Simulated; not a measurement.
Se vacancy (broken-bond start) in zinc-blende ZnSe: one set of geometries, relaxed with PBE, evaluated (PAW, plane waves to 420 eV, 500 eV under r2SCAN) with PBE, r2SCAN.

Set-up: 64-site cell; 2×2×2 shifted k-points; start: the Se site; a neighbour pushed 0.95 Å away from the vacancy; charged states image-corrected; not converged in cell size; flagged in the runs: a strain field that reaches the edge of the cell.

```csv
quantity,PBE,r2SCAN
host gap (eV),1.15,1.71
"ε(+2/+1) above the VBM (eV), not thermodynamic with either functional",1.45,1.75
"ε(+1/0) above the VBM (eV), not thermodynamic with either functional",0.54,0.89
largest moment on one atom at charge +1 (μB),0.08,0.09
neutral formation energy against trigonal Se (eV),3.44,4.12
```

PBE narrows the gap by 0.56 eV against r2SCAN, the highest level run, and puts the levels shown 0.33 eV lower above the valence-band maximum on average (from the rounded values). With both functionals ε(+2/+1) lies above ε(+1/0), so charge +1 is never the most stable one, and ε(+2/+1) exceeds the host gap, so it is not a level inside the gap.

The program is a code for electronic structure.
